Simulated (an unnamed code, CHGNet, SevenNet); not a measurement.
# L1₀ (CuAu-type) FePd: lattice parameter a by level of theory

Here a is that of the primitive tetragonal cell with two atoms (P4/mmm), not of the four-atom face-centred tetragonal cell, whose a is √2 times longer. No measured value is used here.

```
level (code)     value (Å)
---------------  ---------
CHGNet-r²SCAN        2.714
SevenNet-0           2.690
LDA (unnamed code)         2.635
PBE (unnamed code)         2.711
PBEsol (unnamed code)      2.666
r²SCAN (unnamed code)      2.707
HSE06 (unnamed code)       2.751
PBE0 (unnamed code)        2.753
```

Spin-polarised runs: LDA (parallel moments), PBE (parallel moments), PBEsol (parallel moments), r²SCAN (parallel moments), HSE06 (parallel moments), PBE0 (parallel moments). Cutoffs and k meshes differ between the levels. The unnamed code's density-functional and Hartree–Fock values are scalar-relativistic unless marked +SOC, with PAW data made under PBE.

Machine-learned potentials (CHGNet-r²SCAN, SevenNet-0) are trained on DFT data: a solid inside that data is no test of them.

The unnamed code is a program for electronic structure.
